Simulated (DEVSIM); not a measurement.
System: TiN/AlN/p-In0.53Ga0.47As capacitor, at 300 K.

```csv
layer (left to right),material,thickness (nm),Na (cm⁻³)
1,AlN,5.60,-
2,In0.53Ga0.47As,4600,1.5e16
```

Metal gate on the left, work function 4.7 eV. Fixed charge at the semiconductor interface 0 cm⁻² (in units of +e); interface traps 3.6e11 cm⁻² eV⁻¹, uniform in energy, neutral level at 0.7 of the gap above the valence band.

Constants are typed, rounded textbook-type inputs, not results; the design itself was drawn at random and stands for no fabricated device. Values at 300 K.

```csv
parameter,AlN,In0.53Ga0.47As
gap (eV),6.1,0.74
affinity (eV),1.9,4.51
permittivity,8.5,13.9
Nc (cm⁻³),-,2.1e17
Nv (cm⁻³),-,7.7e18
```

Model (solved in DEVSIM): 1D Poisson equation in equilibrium, Boltzmann statistics, complete ionisation; no quantum confinement or tunnelling. Metal contacts follow the ideal Schottky-Mott rule: no Fermi-level pinning, no interface dipoles.

The interface trap density was swept, all else fixed.

```
interface trap density (cm^-2 eV^-1)  minimum of the low-frequency capacitance (μF/cm²)  threshold voltage (band bending 2φF) (V)  flat-band voltage (V)
------------------------------------  -------------------------------------------------  ----------------------------------------  ---------------------
0                                                                                0.0606                                      0.16                  -0.39
1e10                                                                             0.0621                                      0.16                  -0.39
1e11                                                                             0.0751                                      0.16                  -0.39
3e11                                                                              0.103                                      0.17                  -0.40
3.6e11                                                                            0.111                                      0.17                  -0.40
1e12                                                                              0.192                                      0.18                  -0.43
2e12                                                                              0.299                                      0.20                  -0.47
```

From the first row to the last the minimum of the low-frequency capacitance goes from 0.0606 to 0.299. From the first row to the last the threshold voltage (band bending 2φF) goes from 0.16 to 0.20.
